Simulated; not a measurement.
Start from ZnSe in the zinc blende structure (space group F-43m, No. 216).

```yaml
crystal:
  lattice:
    - [0.00000, 2.81667, 2.81667]
    - [2.81667, 0.00000, 2.81667]
    - [2.81667, 2.81667, 0.00000]
  atoms:
    - { symbol: Zn, position: [0.00000, 0.00000, 0.00000] }
    - { symbol: Se, position: [0.25000, 0.25000, 0.25000] }
```

Cartesian axes are those of the cell as printed.

Calculations: DFT with PBEsol, PAW potentials and a 420 eV plane-wave cutoff, no spin-orbit coupling.

Before the change:

Band gap: 1.24 eV
Shortest interatomic distance: 4.610 bohr
Valence-band top at Γ: 0.00, 0.00, 0.00 eV

Perturbation: tensile biaxial strain of 0.50 % in the plane normal to [001], as in epitaxy on a mismatched substrate; the out-of-plane cell vector and the atoms relax.

Q: What does the calculation give for the band gap after the change?

A: The band gap falls by 0.04 eV, from 1.24 eV to 1.20 eV.

Q: Predict the new shortest interatomic distance.

A: The shortest interatomic distance grows by 0.006 bohr to 4.616 bohr.

Q: Predict the new in-plane stress.

A: The mean in-plane stress (compression positive) amounts to -0.4 GPa.

Q: What happens to the valence-band top at Γ?

A: The valence-band top at Γ (three highest levels, from the VBM) becomes 0.00, -0.04, -0.04 eV (base: 0.00, 0.00, 0.00 eV).

No phonon test of stability was made.
